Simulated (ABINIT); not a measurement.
σxx against uniaxial strain in rock-salt MgS (space group 225): C11 (ABINIT, PBE)

```yaml
crystal:
  lattice:
    - [0.00000, 2.61557, 2.61557]
    - [2.57634, 0.00000, 2.61557]
    - [2.57634, 2.61557, 0.00000]
  atoms:
    - { symbol: Mg, position: [0.00000, 0.00000, 0.00000] }
    - { symbol: S, position: [0.50000, 0.50000, 0.50000] }
```

Method: PBE, norm-conserving pseudopotentials (PseudoDojo nc-sr-05 PBE standard) (plane waves; ABINIT). Settings: pseudos = [Mg.upf, S.upf]; ecut = 55 Ha; occopt = 3; tsmear = 0.01 eV; ngkpt = 12 12 12; nshiftk = 1; shiftk = 0 0 0; potentials = PseudoDojo nc-sr-05 PBE standard; nband = 13; kptopt = 1; nstep = 100; toldfe = 1e-09 Ha. The cell above is the first row's. The rows stretch one cube axis (x) by the strain ε and hold the other two. Stress is positive in tension. In all rows fractional positions and the k mesh are held.

| ε (%) | σxx (GPa) |
|---|---|
| -1.5 | -2.28 |
| -1.0 | -1.47 |
| -0.5 | -0.71 |
| 0.0 | 0.00 |
| 0.5 | 0.68 |
| 1.0 | 1.31 |
| 1.5 | 1.91 |
| 2.0 | ? |

The 7 complete rows are fitted with a parabola, σxx against ε. Least squares gives σxx = 0.004 + 1.3943·ε - 0.0838·ε². Residuals (row less fit): -0.004, 0.004, 0.004, -0.004, 0.000, -0.004, 0.003; standard error 0.005 (degrees of freedom: 4). The slope at ε = 0, 1.3943 GPa per cent, gives C11 ≈ 100 × 1.3943 = 139 GPa, for the static lattice.

Problem. What does the fit predict for σxx at ε = 2.0, and how far is the calculated value from it?

Solution. σxx = 0.004 + 1.3943 × 2.0 - 0.0838 × 2.0² = 2.457 GPa. The calculation gives 2.46 GPa, which the fit meets to the printed digits. The row lies outside the fitted rows, so this is an extrapolation. From the scatter of the fitted rows alone, a prediction at this place has a standard error of 0.009 GPa, so the miss is 0.3 times that.

Carrying the step between the two nearest rows on in a straight line would have given 2.51, off by 0.05; series whose last step already gives the withheld value aren't shown. The reference cell has the volume at which an earlier scan in this program and functional put its minimum by a fit. The runs keep the symmetry of the cell, so they don't test it for distortions. The unstrained cell stands at a pressure of 0.00 GPa, and the constants belong to that pressure. By symmetry this strain leaves no force on the atoms; the largest in the rows is 0.000 eV/Å. Cutoffs and mesh are single choices, not tested for convergence of this quantity. Series with a scatter that would blur these digits, or in which a gap closes, are not shown. Strain series were run only where this level's volume lies within 10 % of a first guess from the measured size.
